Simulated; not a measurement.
zinc blende InP, (001) cell, strained to GaP -1.0% (held in plane at the lattice of GaP strained by -1 %): strain -8.51 and -8.51 % in plane, +8.61 % along the normal after relaxing.

```
CELL_PARAMETERS angstrom
      3.85495     0.00000     0.00000
      0.00000     3.85495     0.00000
      0.00000     0.00000     6.47222
ATOMIC_POSITIONS crystal
  In 0.00000 0.00000 0.00000
  P  0.50000 0.00000 0.25000
  In 0.50000 0.50000 0.50000
  P  0.00000 0.50000 0.75000
```

Methods: PBE (plane waves to 420 eV, PAW); r2SCAN (plane waves to 500 eV, PAW); PBE with spin-orbit coupling (plane waves to 420 eV, PAW); HSE06 (plane waves to 420 eV, PAW); HSE06 with spin-orbit coupling (plane waves to 420 eV, PAW). Geometries and values that name no level are of the first. Values not marked SOC have no spin–orbit coupling; PBE gaps are too small against experiment. Its k-point mesh 8×8×5, Fermi–Dirac width 0.01 eV. HSE06 ran on meshes of its own (5×5×3, 4×4×3); its edges and gaps are taken over the mesh and over extra points off it, mostly where PBE has its edges.

All levels ran on one geometry.

| level | mesh | gap (eV) | valence edge over the mean potential (eV) | conduction edge (eV) |
|---|---|---|---|---|
| PBE | 8×8×5 | 0.41 | 4.45 | 4.86 |
| r2SCAN | 8×8×5 | 0.85 | 4.30 | 5.15 |
| HSE06 | 5×5×3 | 1.18 | 4.05 | 5.24 |
| PBE+SOC | 8×8×5 | 0.39 | 4.47 | 4.86 |
| HSE06+SOC | 4×4×3 | 1.17 | 4.08 | 5.26 |
